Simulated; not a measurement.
Start from CaSe in the rock salt structure (space group Fm-3m, No. 225).

```
CELL_PARAMETERS angstrom
      0.00000     2.93425     2.93425
      2.93425     0.00000     2.93425
      2.93425     2.93425     0.00000
ATOMIC_POSITIONS crystal
  Ca 0.00000 0.00000 0.00000
  Se 0.50000 0.50000 0.50000
```

Cartesian axes are those of the cell as printed.

Method: PBEsol, PAW, cutoff 420 eV, no spin-orbit coupling.

For the base:

- Smallest direct gap: 2.85 eV
- Pressure: 0.00 GPa
- Band gap: 1.88 eV
- Shortest interatomic distance: 2.934 Å

Perturbation: the cell is compressed by 2.00 % along z with no lateral relaxation, atoms relaxed at fixed cell.

Task: What does the calculation give for the energy relative to the base after the change?

Result: The energy increases by 4.0 meV/atom.

Task: How does this affect the smallest direct gap?

Result: The smallest direct gap decreases by 0.08 eV (2.85 eV → 2.77 eV).

Task: What happens to the pressure?

Result: The pressure (mean of the normal stresses, compression positive) goes from zero to 1.15 GPa.

Task: What happens to the band gap?

Result: The band gap decreases by 0.07 eV to 1.81 eV.

The compressed cell carries an imposed strain; the base is relaxed. Stability against distortions was not tested.
